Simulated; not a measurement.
## OH on the 1x1 (0001) surface of hcp Co, ferromagnetic, one in a 1x1 cell, started at the site 'hollow Co-Co-Co'

These are PBE (plane waves to 420 eV, PAW) values and carry that method's errors.

Slab: 4 Co atoms (6 atoms with the OH), 6.0 Å thick at the start under the adsorbate (thin: gaps and levels are the slab's own); k 14x14x1, smearing 0.1 eV, dipole-corrected; 2 atoms held, the rest relaxed; no symmetry held; spin-polarised, no spin-orbit, no U, no dispersion correction. At the end it is bonded to 2 Co. In PBE it is, or lies within 0.03 eV of, the lowest of the starts that converged.

```yaml
adsorption energy against H2O(g) − ½ H2(g): 14.5 kcal/mol
work_function_of_the_top_face: 4.74 eV
change_of_the_work_function: -0.24 eV
change_of_the_step_from_the_bottom_to_the_top_vacuum_level_against_the_clean_slab: -0.22 eV
energy_released_by_relaxation: 0.35 eV
height of the binding atom over the mean of the host atoms within 0.3 Å of the top one: 1.533 Å
magnetic_moment_of_the_cell: 7.04 μB
distances_from_the_binding_atom_to_the_host_atoms_of_the_cell (nearest periodic image of each only; the two bonded Co are images of one atom): Co at 1.98 Å, Co at 3.64 Å, Co at 5.73 Å
largest_move_of_a_host_atom: 0.06 Å
note: in the relaxation the adsorbate left its starting site by 0.6 Å
cost: about 20 core-minutes (a rough figure)
```

A negative adsorption energy means that the adsorbate is more stable on the surface than in its reference.
